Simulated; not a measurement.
# Input and output of a self-consistent single point for LiMoP2O7 (P2_1, 22 atoms in the cell) (unnamed code)

Computed with r2SCAN, default PAW files made with PBE (plane waves; the unnamed code).

The input file:

Unnamed-code input:
```yaml
crystal:
  lattice:
    - [4.85480400, 0.00000000, 0.00000000]
    - [0.00000000, 8.31721200, 0.00000000]
    - [-2.30759200, 0.00000000, 6.57840400]
  atoms:
    - { symbol: Mo, position: [0.21270000, 0.50000000, 0.22578000] }
    - { symbol: Mo, position: [0.78730000, 0.00000000, 0.77422000] }
    - { symbol: P, position: [0.40300000, 0.18060000, 0.02890000] }
    - { symbol: P, position: [0.59700000, 0.68060000, 0.97110000] }
    - { symbol: P, position: [0.79370000, 0.28510000, 0.41940000] }
    - { symbol: P, position: [0.20630000, 0.78510000, 0.58060000] }
    - { symbol: Li, position: [0.79700000, 0.36400000, 0.82100000] }
    - { symbol: Li, position: [0.20300000, 0.86400000, 0.17900000] }
    - { symbol: O, position: [0.05390000, 0.32000000, 0.36080000] }
    - { symbol: O, position: [0.94610000, 0.82000000, 0.63920000] }
    - { symbol: O, position: [0.39850000, 0.68220000, 0.09630000] }
    - { symbol: O, position: [0.60150000, 0.18220000, 0.90370000] }
    - { symbol: O, position: [0.13280000, 0.70070000, 0.38070000] }
    - { symbol: O, position: [0.86720000, 0.20070000, 0.61930000] }
    - { symbol: O, position: [0.61720000, 0.43310000, 0.42260000] }
    - { symbol: O, position: [0.38280000, 0.93310000, 0.57740000] }
    - { symbol: O, position: [0.24030000, 0.33760000, 0.00690000] }
    - { symbol: O, position: [0.75970000, 0.83760000, 0.99310000] }
    - { symbol: O, position: [0.59670000, 0.15930000, 0.26070000] }
    - { symbol: O, position: [0.40330000, 0.65930000, 0.73930000] }
    - { symbol: O, position: [0.79750000, 0.53750000, 0.00770000] }
    - { symbol: O, position: [0.20250000, 0.03750000, 0.99230000] }
basis:
  ecutwfc: 500.0
kpoints:
  mp_grid: { grid: [5, 3, 4] }
hamiltonian:
  xc: r2scan
  pseudopotentials: { kind: paw }
scf:
  occupations: { method: cold, width: 0.2 }
output:
  forces: true
  eigenvalues: true
  stress: true
```

Log, with long lists cut:

```
WARN dft: RAYON_NUM_THREADS=1 ignored (pool sized by the plan → 1); use --threads N
Pseudopotentials: kind: paw
Pseudopotential: Mo, paw, valence charge 14
Pseudopotential: P, paw, valence charge 5
Pseudopotential: Li, paw, valence charge 3
Pseudopotential: O, paw, valence charge 6
Crystal: 22 atoms, lattice volume = 265.626 Å³
Basis set: ecut = 500 eV, 6757 PW (Γ), exchange–correlation on 144×256×216 points (64 copies of the dense FFT grid, shifted against one another)
Bands: 91, of which v1, the nominal top of the filled ones, is band 69 counted from 1 (68 counted from 0)
Symmetry: 2 space group operations
Space group: P21 (ITA 4), of the structure as read, at distance tolerance 6.4e-5 Å
k-points: 22 of 60 (time reversal used)
PAW frozen core: Mo, regenerated for the run's functional
PAW frozen core: P, regenerated for the run's functional
PAW frozen core: O, regenerated for the run's functional
Initial density: superposition of atomic densities (neutral atoms: chi_scale 0, normalization atom), corrected by the library's trained network
Initial wavefunctions: pseudopotential atomic-orbital guess
Eigensolver: davidson
Functional: x = r2scan, c = r2scan; τ floored in thin density (d = 2e-4 eV/Å³)
SCF iter   1: F=—  HF=-21351.799431 eV  |F-HF|=—  |Δ(HF+E_count)|=         —  Δρ=1.81e-2  dr2=5.89e-1  dr2_τ=2.25e0  ethr=1.77e-3  ⟨swp⟩=7.0  Hψ=9950  notcnv=0  defer=36
all-band conjugate gradients solve this SCF's bands
preconditioner: auto → LDOS
SCF iter   2: F=—  HF=-21352.372644 eV  |F-HF|=—  |Δ(HF+E_count)|=   5.73e-1  S|Δr|=    0.00e0  Δρ=2.63e-2  dr2=9.49e-1  dr2_τ=9.28e-2  ethr=4.27e-4  ⟨swp⟩=2.0  Hψ=4006  notcnv=0  defer=306
SCF iter   3: F=—  HF=-21352.264221 eV  |F-HF|=—  |Δ(HF+E_count)|=   1.08e-1  S|Δr|=    0.00e0  Δρ=6.22e-3  dr2=1.60e-1  dr2_τ=8.30e-3  ethr=4.27e-4  ⟨swp⟩=2.0  Hψ=1784  notcnv=0  defer=306
SCF iter   4: F=—  HF=-21352.255304 eV  |F-HF|=—  |Δ(HF+E_count)|=   8.92e-3  S|Δr|=    0.00e0  Δρ=5.61e-3  dr2=1.20e-1  dr2_τ=3.10e-3  ethr=1.16e-4  ⟨swp⟩=2.0  Hψ=1970  notcnv=0  defer=306
   [... lines left out ...]
SCF iter  13: F=—  HF=-21352.228413 eV  |F-HF|=—  |Δ(HF+E_count)|=   3.95e-4  S|Δr|=    0.00e0  Δρ=4.98e-5  dr2=8.90e-6  dr2_τ=2.49e-7  ethr=2.16e-8  ⟨swp⟩=2.8  Hψ=3292  notcnv=0  defer=306
SCF iter  14: F=—  HF=-21352.228412 eV  |F-HF|=—  |Δ(HF+E_count)|=   7.30e-7  S|Δr|=    0.00e0  Δρ=6.29e-5  dr2=6.78e-6  dr2_τ=6.07e-7  ethr=6.45e-9  ⟨swp⟩=2.4  Hψ=2586  notcnv=0  defer=306
SCF iter  15: F=—  HF=-21352.228411 eV  |F-HF|=—  |Δ(HF+E_count)|=   1.02e-6  S|Δr|=    0.00e0  Δρ=1.56e-5  dr2=5.11e-7  dr2_τ=4.49e-8  ethr=4.91e-9  ⟨swp⟩=3.0  Hψ=3386  notcnv=0  defer=306
SCF iter  16: F=—  HF=-21352.228411 eV  |F-HF|=—  |Δ(HF+E_count)|=   3.70e-8  S|Δr|=    0.00e0  Δρ=1.15e-5  dr2=1.90e-7  dr2_τ=2.17e-8  ethr=3.71e-10  ⟨swp⟩=3.0  Hψ=3567  notcnv=0  defer=306
SCF iter  17: F=-21352.228411 eV  HF=-21352.228411 eV  |F-HF|=1.90e-8  |Δ(HF+E_count)|=   1.56e-8  S|Δr|=    0.00e0  Δρ=5.84e-6  dr2=5.52e-8  dr2_τ=5.92e-9  ethr=7.25e-11  ⟨swp⟩=16.5  Hψ=11022  notcnv=0
SCF 1 converged in 17 iterations: F = -21352.228411 eV  dr2 = 5.52e-8
SCF converged after 17 iterations
Stability not checked (fill_not_monotonic)
Free energy (F): -21352.228411 eV
Harris-Foulkes:  -21352.228411 eV  (|F-HF|=1.90e-8)
Internal energy: -21352.009942 eV  (E = F + TS)
E sigma→0 (E₀):  -21352.155588 eV
Entropy (-TS):   -0.218469 eV (-9.930 meV/atom)
Fermi energy:    8.090461 eV
Step filling:    the computed levels leave a gap of 0.0003 eV = 0.0 smearing widths
--- Per-component energies (eV) ---
  E_band       = -1099.220816
  E_kinetic    = 3755.649694
  E_local      = -10468.645081  (includes V_loc(G=0)·N_el)
  E_nonlocal   = 1011.411468
  E_hartree    = 3820.497150
  E_xc         = -1649.384676
  E_vxc        = -2301.495349  (∫ρ·V_xc dr)
  E_paw        = -11032.960545  (= ΣΔE_a)
  E_vpaw       = -884.590384  (= ΣTr[D̂ρ^β])
  E_aug_tail   = 0.014615  (compensation charges beyond the density's cutoff)
  E_vtau       = 147.445963  (kinetic-family band-sum trace: ∫τ·v_τ [+ j·A + Jᵃ·Aᵃ] dr)
  E_ewald      = -6787.339618
  E_core_change = -1.252949  (= ΣΔE_core)
  E_smearing   = -0.218469  (= −TS)
  E_closure    = 0.000000  (closes the sum)
  Σ components = -21352.228411   (vs F -21352.228411, Δ=0.00e0)
--- Forces (eV/Å), atoms counted from 1 ---
  atom   1  Mo    -0.02471462     0.07547535     0.06085863
  atom   2  Mo     0.02471462     0.07547535    -0.06085863
  atom   3  P     -0.18948509     0.18094142     0.48385168
  atom   4  P      0.18948509     0.18094142    -0.48385168
  atom   5  P     -0.81760267    -0.20836394     0.12104847
  atom   6  P      0.81760267    -0.20836394    -0.12104847
  atom   7  Li     0.14890671    -0.14158044    -0.01712562
  atom   8  Li    -0.14890671    -0.14158044     0.01712562
   [... lines left out ...]
--- Stress (GPa, compression-positive) ---
        7.833925      -0.000000      -1.319609
       -0.000000       6.026723       0.000000
       -1.319609       0.000000       6.029281
  P = ⅓ Tr σ = 6.6300 GPa (66.300 kbar)
  The stress holds the Pulay correction. Without it, at fixed plane waves, as pw.x and ABINIT print it: P = 6.5467 GPa
--- Band table (eV; the first three rows and the last of 22) ---
  k-point 0: bands = ["-55.9053", "-55.9053", "-39.9831", "-39.9831", "-29.5186", "-29.5184", "-29.3615", "-29.3604", "-29.1190", "-29.1171", "-18.4587", "-18.3393", "-17.0396", "-16.9697", "-15.8203", "-15.6806", "-15.2146", "-15.1258", "-15.1054", [...]
  k-point 1: bands = ["-55.9053", "-55.9053", "-39.9831", "-39.9831", "-29.5186", "-29.5184", "-29.3614", "-29.3605", "-29.1187", "-29.1174", "-18.4337", "-18.3398", "-17.0794", "-17.0158", "-15.7815", "-15.6598", "-15.2039", "-15.1295", "-15.0806", [...]
  k-point 2: bands = ["-55.9053", "-55.9053", "-39.9831", "-39.9831", "-29.5186", "-29.5184", "-29.3612", "-29.3608", "-29.1184", "-29.1177", "-18.4013", "-18.3468", "-17.1186", "-17.0597", "-15.7419", "-15.6448", "-15.1956", "-15.1312", "-15.0451", [...]
  k-point 21: bands = ["-55.9052", "-55.9052", "-39.9830", "-39.9830", "-29.5196", "-29.5195", "-29.3611", "-29.3606", "-29.1191", "-29.1183", "-18.3671", "-18.3524", "-17.0253", "-16.9857", "-15.7180", "-15.7131", "-15.2429", "-15.2240", [...]
```

The run converged in 17 iterations.

The starting cell comes from a database of published, mostly measured structures (it also holds non-ambient and calculated ones), without a prior relaxation at this level. Its lattice was rescaled by a random factor within 2.5 % of one. Spin polarisation is off, though Mo³⁺ (4d³) should carry a local moment here: the energy, the forces and the metallic, partly filled Mo d bands are those of a non-magnetic state, not of the expected magnetic ground state. With a pressure of about 7 GPa the cell is away from its equilibrium volume at this level. Forces in this geometry exceed 1 eV/Å. The unnamed code's pressure includes its estimate of the finite-basis (Pulay) stress.

Cost on one core of a shared machine: roughly 3 min.
